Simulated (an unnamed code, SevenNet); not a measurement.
# How well does each level of theory give the enthalpy of formation of C11b WSi2?

Reference value: -0.283 ± 0.02 eV/atom (measured, 298 K, copied from a table, unchecked, no zero-point or thermal correction; as tabulated in Wang et al. (2021), doi:10.1038/s41598-021-94550-5).

| level (code) | value (eV/atom) | difference (eV/atom) |
|---|---|---|
| SevenNet-l3i5 (SevenNet) | -0.360 | -0.077 |
| LDA (unnamed code) | -0.439 | -0.156 |
| PBE (unnamed code) | -0.339 | -0.056 |
| PBEsol (unnamed code) | -0.448 | -0.165 |
| PBE-D4 (unnamed code) | -0.453 | -0.170 |
| rVV10 (unnamed code) | -0.198 | +0.085 |
| r²SCAN (unnamed code) | -0.311 | -0.028 |
| HSE06 (unnamed code) | -0.370 | -0.087 |
| PBE0 (unnamed code) | -0.387 | -0.104 |

Nearest, and too close to rank with a margin of 0.050 eV/atom (twice that across the reference) picked here for doubts on the reference and the settings, and for temperature and zero-point motion: r²SCAN (-0.028 eV/atom), PBE (-0.056 eV/atom), SevenNet-l3i5 (-0.077 eV/atom), rVV10 (+0.085 eV/atom). Farthest off: LDA (-0.156 eV/atom), PBEsol (-0.165 eV/atom), PBE-D4 (-0.170 eV/atom). Within 0.1 eV/atom: SevenNet-l3i5, PBE, rVV10, r²SCAN, HSE06. Of the first-principles levels, DFT without exact exchange (PBE, rVV10, r²SCAN) would do here.

The measured value isn't corrected to a static lattice, so vibrations enter the comparison.  Density-functional levels without +SOC have no spin–orbit coupling, which shifts binding energies of heavy elements. HSE06: hybrids on metals are sensitive to the k mesh and can open a false gap. PBE0: the run has no spin polarisation, so it can have missed a magnetic state. Each level is taken at its own relaxed cell. Cutoffs and k meshes differ between the levels. The unnamed code's density-functional and Hartree–Fock values are scalar-relativistic unless marked +SOC, with PAW data made under PBE.

Machine-learned potentials (SevenNet-l3i5) are trained on DFT data, which may include these solids.

Differences are worked out from the printed values.

The unnamed code is an electronic-structure program.
